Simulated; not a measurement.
# Band gap of LiAlO₂ (R-3m, No. 166, 4 atoms in the cell; start mp-8001; the layered α phase, not the tetragonal γ phase) at several levels of theory

No measured value is used here.

```csv
level (code),value (eV),cell (Å³/atom)
LDA,6.85,7.73
PBE,6.17,8.27
PBEsol,6.38,8.04
PBE-D3(BJ),6.53,7.97
PBE-D4,6.43,8.05
r²SCAN,7.48,7.99
r²SCAN-D4,7.58,7.92
r²SCAN+rVV10,7.51,7.93
HSE06,8.51,7.97
PBE0,9.21,7.99
```

Computed values are for a static lattice.  LDA, PBE, PBEsol, PBE-D3(BJ), PBE-D4, r²SCAN, r²SCAN-D4, r²SCAN+rVV10, HSE06, PBE0: the gap is read on the k mesh or supercell of the run alone and can be too large. LDA, PBE, PBEsol, PBE-D3(BJ), PBE-D4, r²SCAN, r²SCAN-D4, r²SCAN+rVV10, HSE06: the relaxation could not lower the start's symmetry, so the cell can be a saddle point above a distorted one. Values are at the level's own relaxed cell; PBE0 at the r²SCAN cell. K meshes differ between the levels. The program's density-functional and Hartree–Fock values are scalar-relativistic unless marked +SOC, with PAW data made under PBE.

A start named mp-… is a Materials Project structure.

The program is a code for electronic structure.
